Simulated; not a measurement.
Cell and atoms of amorphous Al28O45Mo:

```
Al28MoO45
1.0
    9.55677    -0.11356     0.21165
   -0.11356     9.49507    -0.31501
    0.21165    -0.31501     9.05607
Al O Mo
28 45 1
Direct
  0.73361   0.97197   0.65045
  0.31502   0.24786   0.03290
  0.73092   0.71121   0.86671
  0.63987   0.19768   0.14244
  0.81722   0.43296   0.21175
  0.75981   0.52355   0.58685
  0.01182   0.70465   0.75932
  0.49689   0.94132   0.39352
  0.00372   0.02121   0.44662
  0.28998   0.52087   0.21807
  0.21187   0.94498   0.22940
  0.98613   0.72605   0.08930
  0.20743   0.80388   0.55816
  0.03904   0.42328   0.95609
  0.56147   0.61335   0.34512
  0.46707   0.76675   0.71746
  0.43033   0.46884   0.54915
  0.80538   0.77996   0.39200
  0.07134   0.25693   0.23154
  0.45123   0.76749   0.06362
  0.22502   0.91707   0.91698
  0.72746   0.92829   0.13846
  0.58943   0.46221   0.02506
  0.85827   0.20541   0.93342
  0.25067   0.49229   0.78199
  0.91104   0.23461   0.64119
  0.03578   0.56225   0.40156
  0.67790   0.21392   0.47384
  0.13999   0.85770   0.74792
  0.10390   0.64278   0.56893
  0.41732   0.58196   0.08571
  0.25437   0.38513   0.60834
  0.60861   0.04269   0.53725
  0.82379   0.10359   0.75933
  0.70046   0.29841   0.30315
  0.10065   0.15219   0.58239
  0.87022   0.83642   0.22004
  0.86325   0.14173   0.46773
  0.90358   0.77603   0.92632
  0.00123   0.26169   0.05718
  0.97887   0.38776   0.33976
  0.38560   0.82358   0.89474
  0.93818   0.53928   0.09086
  0.76339   0.34454   0.60303
  0.08429   0.08382   0.27667
  0.59924   0.03816   0.24723
  0.95799   0.32913   0.80647
  0.63388   0.79896   0.03464
  0.13586   0.88589   0.41282
  0.49519   0.28612   0.05424
  0.14212   0.62186   0.25677
  0.39117   0.53921   0.37650
  0.34104   0.10903   0.73899
  0.77048   0.07880   0.04497
  0.38261   0.86066   0.23022
  0.39281   0.83034   0.55609
  0.24307   0.33488   0.20454
  0.26629   0.06878   0.03542
  0.34556   0.07332   0.42042
  0.48447   0.28901   0.53587
  0.84690   0.63567   0.70758
  0.38943   0.59160   0.70948
  0.64433   0.82735   0.73628
  0.13908   0.83732   0.07367
  0.23591   0.37036   0.92032
  0.85024   0.60244   0.41281
  0.87405   0.88950   0.53454
  0.62866   0.55443   0.86879
  0.62207   0.79131   0.36737
  0.10486   0.58173   0.85978
  0.74439   0.33794   0.03172
  0.59718   0.56184   0.52527
  0.66201   0.54121   0.19648
  0.30069   0.18561   0.58134
```

Methods: PBE, scalar-relativistic without spin-orbit coupling; r2SCAN, scalar-relativistic without spin-orbit coupling; HSE06, scalar-relativistic without spin-orbit coupling. Neutral PBE cell, which sets geometry, pressure and energy: sampling: a 2×2×2 Γ-centred mesh; Fermi-Dirac width 0.02 eV; no spin polarisation. Exact exchange is cut at the faces of this 9 Å cell, which leaves hybrid gaps a finite-size error.

It comes from a melt-quench run on a machine-learned potential (CHGNet), relaxed afterwards by DFT. O atoms were pushed apart under 1.9 Å during the dynamics, to hinder bonds among them. The hot cell started wider than the set density and was brought back towards it in steps. It is the lowest in DFT energy of 2 quenches. It is a model cell: composition and starting density were chosen by hand, and all elements were melted together. No dispersion term was used. Its density started from a set value of 3.18 and ended at 3.18 g/cm³. The quench (nominally 280 K/ps over its main leg) was far faster than any real one, so the model tends to hold more defects than a real film. Values belong to this one cell and scatter from quench to quench. The volume was held where the preparation left it and the shape relaxed.

Task: Give the pressure and the spacing of the highest filled and lowest empty levels.

Result: 
- Pressure on a 2×2×2 Γ-centred mesh: 2.54 GPa
- Largest force and stress component on that mesh (the relaxation ran on the zone centre alone): 0.04 eV/Å and 2.7 GPa
- Gap between localised states on a 2×2×2 Γ-centred mesh (PBE): 1.72 eV
- Gap between localised states at the zone centre (PBE): 1.75 eV
- Gap between localised states at the zone centre (r2SCAN): 2.00 eV
- Gap between localised states at the zone centre (HSE06): 3.15 eV
- Distance between the nearest levels spread over more than a fifth of the atoms or a third of the atoms of their main element (six at least) (PBE, zone centre): 4.29 eV

Task: At PBE and the zone centre, how localised are the states just below and above the Fermi level (participation number: the atoms over which a state spreads)?

Result: The highest filled state is spread over 2.2 atoms' worth, largest on O68, with weights by element (charge in smoothed Voronoi cells) O 0.95, Al 0.05, Mo 0.00. The lowest empty state is spread over 2.7 atoms' worth, largest on Mo74, with weights by element (charge in smoothed Voronoi cells) Mo 0.58, O 0.38, Al 0.04.

At PBE the levels at both edges of the gap are localised (band-tail or defect states), and the nearest spread-out levels lie 4.3 eV apart at the zone centre.

Cut-offs for bonds: Al-Al 2.66 Å, Al-O 2.20 Å, Al-Mo 2.85 Å, O-O 1.58 Å, O-Mo 2.42 Å, Mo-Mo 3.04 Å. Two cations that share two anions don't count as bonded, nor two that share one unless they lie closer than Al-Al 2.59 Å, Al-Mo 2.77 Å, Mo-Mo 2.95 Å.

Added carriers, by PBE, scalar-relativistic without spin-orbit coupling on the zone centre alone. Charged cells keep the cell fixed and stand in a uniform background, with no image correction, at a width of 0.01 eV; where the count is odd the moment is locked at 1 μB, unless the neutral cell bore moments. Each starts from the undistorted neutral geometry alone. PBE's self-interaction favours spread-out carriers, so it can miss traps that a hybrid finds.

Task: What happens at PBE when the cell takes an extra electron and the atoms relax?

Result: Relaxation lowers the charged cell by 0.78 eV. The largest moves are O59 0.19 Å, Al11 0.17 Å, O53 0.11 Å, O36 0.11 Å. The level that holds the added charge spreads over 2.4 atoms' worth, most on Mo74 (weight 0.63): a localised (trapped) carrier, which neighbours of that atom can share. Bonds formed: Al11-O59. Made neutral again at that geometry, the cell lies +0.72 eV from the neutral start (a closed shell was imposed there, with levels 0.27 eV apart, so this is an upper bound).

Task: What happens at PBE when the cell takes a hole and the atoms relax?

Result: Relaxation lowers the charged cell by 0.15 eV. The largest moves are Al28 0.07 Å, Al6 0.06 Å, Al23 0.06 Å, O40 0.05 Å. The level that was emptied spreads over 8.2 atoms' worth, most on O38 (weight 0.24): a partly localised carrier. No bond crosses its cut-off with a change of over 0.15 Å (metal-metal contacts aside). Made neutral again at that geometry, the cell lies +0.21 eV from the neutral start.

A PBE run started with 1 μB on atoms that lack a bond or may hold spare charge lost its moments; other starts weren't tried.
